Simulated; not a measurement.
# Response to strain in ZnSiP2

The parent structure is ZnSiP2 in the chalcopyrite structure (space group I-42d, No. 122; a = 5.4185 Å, c = 10.5397 Å). Axes: x, y, z lie along a, b, c of the conventional cell.

Strains are applied to the cell and any free atomic positions relax.

The values are results of PBE (PAW, no SOC), not measurements.

Notes on the quantities. pressure: mean of the normal stresses, compression positive; energy relative to the base: free energy F.

```
case                         pressure  band gap  shortest interatomic distance  energy relative to the base
---------------------------  --------  --------  -----------------------------  ---------------------------
base                         0.00 GPa   1.36 eV                        2.272 Å                   0 meV/atom
tensor shear ε_xz = +0.40 %  0.00 GPa   1.35 eV                        2.269 Å                +0.3 meV/atom
tensor shear ε_xz = +0.80 %  0.01 GPa       [?]                        2.266 Å                          [?]
tensor shear ε_xz = +1.60 %  0.03 GPa       [?]                        2.261 Å                +4.3 meV/atom
tensor shear ε_xz = +2.00 %  0.04 GPa   1.21 eV                        2.258 Å                +6.7 meV/atom
tensor shear ε_xz = +1.20 %  0.02 GPa   1.30 eV                        2.263 Å                          [?]
```

Q: What belongs in the blanks?

A: 
- tensor shear ε_xz = +0.80 %, band gap: 1.33 eV
- tensor shear ε_xz = +0.80 %, energy relative to the base: +1.1 meV/atom
- tensor shear ε_xz = +1.60 %, band gap: 1.27 eV
- tensor shear ε_xz = +1.20 %, energy relative to the base: +2.4 meV/atom

No phonon test of stability was made.
